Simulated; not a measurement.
## Several settings converged on the (100) slab of NbO2 (cut from a parent of space group no. 136; 12 atoms in the cell)

```xyz
12
Lattice="4.9624 0.0000 0.0000 0.0000 2.9190 0.0000 0.0000 0.0000 23.5460" Properties=species:S:1:pos:R:3 pbc="T T T"
Nb     2.4812     1.4595     8.0512
Nb     0.0000     0.0000    10.5324
O      3.5324     0.0000     9.1024
O      1.4300     0.0000     7.0000
O      1.0512     1.4595     9.4812
O      3.9112     1.4595    11.5836
Nb     2.4812     1.4595    13.0136
Nb     0.0000     0.0000    15.4948
O      3.5324     0.0000    14.0648
O      1.4300     0.0000    11.9624
O      1.0512     1.4595    14.4436
O      3.9112     1.4595    16.5460
```

Base method: PBEsol, default PAW files made with PBE (plane waves).

Base settings: basis.ecutwfc = 420 eV; kpoints.mp_grid.grid = 3 6 1; hamiltonian.xc = pbesol; hamiltonian.pseudopotentials = {kind: paw} (the program's default PAW files); scf.occupations.method = gaussian; scf.occupations.width = 0.1 eV.

The count of work is k-points × plane waves × bands × iterations; it is no time. 

**The vacuum**

The mesh stays at the base's, so the ladder's end is converged at best in this setting alone.

Only quantities that move along the ladder and can be compared are tabulated.

| vacuum between outermost atoms (Å) | free energy less the last step's (meV/atom) | largest difference of a force vector from the last step's (eV/Å) | count of work / last |
|---|---|---|---|
| 3.0 | -9.04 | 0.119 | 0.32 |
| 4.0 | -2.20 | 0.027 | 0.34 |
| 5.0 | -0.64 | 0.007 | 0.37 |
| 6.0 | -0.12 | 0.002 | 0.39 |
| 7.0 | -0.08 | 0.001 | 0.42 |
| 8.0 | -0.04 | 0.000 | 0.44 |
| 10.0 | -0.02 | 0.000 | 0.49 |
| 12.0 | 0.01 | 0.000 | 0.54 |
| 14.0 | 0.00 | 0.000 | 0.60 |
| 17.0 | -0.02 | 0.000 | 0.67 |
| 20.0 | 0.00 | 0.001 | 0.75 |
| 25.0 | 0.01 | 0.001 | 0.87 |
| 30.0 | 0.00 | 0.000 | 1.0 |

Smallest vacuum between outermost atoms (Å) that holds the forces within 0.005 eV/Å of the last step, with all finer ones: 6.0, at 0.39 of the last step's count of work; the step before is off by 0.007 eV/Å.

Smallest vacuum between outermost atoms (Å) that holds the free energy within 1 meV/atom of the last step, with all finer ones: 5.0, at 0.37 of the last step's count of work; the step before is off by 2.2 meV/atom.

**The plane-wave cutoff**

The mesh stays at the base's, so the ladder's end is converged at best in this setting alone.

Only quantities that move along the ladder and can be compared are tabulated.

| basis.ecutwfc | free energy less the last step's (meV/atom) | largest difference of a force vector from the last step's (eV/Å) | count of work / last |
|---|---|---|---|
| 210 eV | 3721.65 | 0.569 | 0.14 |
| 250 eV | 1319.59 | 0.511 | 0.18 |
| 295 eV | 389.91 | 0.074 | 0.20 |
| 355 eV | 55.43 | 0.014 | 0.28 |
| 420 eV | 4.61 | 0.001 | 0.35 |
| 505 eV | 0.71 | 0.001 | 0.47 |
| 630 eV | 0.33 | 0.000 | 0.65 |
| 840 eV | 0.00 | 0.000 | 1.0 |

Coarsest basis.ecutwfc that holds the forces within 0.01 eV/Å of the last step, with all finer ones: 420 eV, at 0.35 of the last step's count of work; the step before is off by 0.014 eV/Å.

Coarsest basis.ecutwfc that holds the free energy within 2 meV/atom of the last step, with all finer ones: 505 eV; the step before is off by 4.6 meV/atom.

On the base run: the starting cell comes from a database of computed structures (which also holds hypothetical and non-ambient phases and stackings), without a prior relaxation at this level. The slab is cut from that crystal, and its faces are unrelaxed. Its lattice was rescaled by up to half a per cent. Spin polarisation is off. In the base run, forces exceed 1 eV/Å. Without a gap this mesh is coarse (it stands for a supercell whose shortest in-plane vector is 15 Å).

Keys are those of the program.
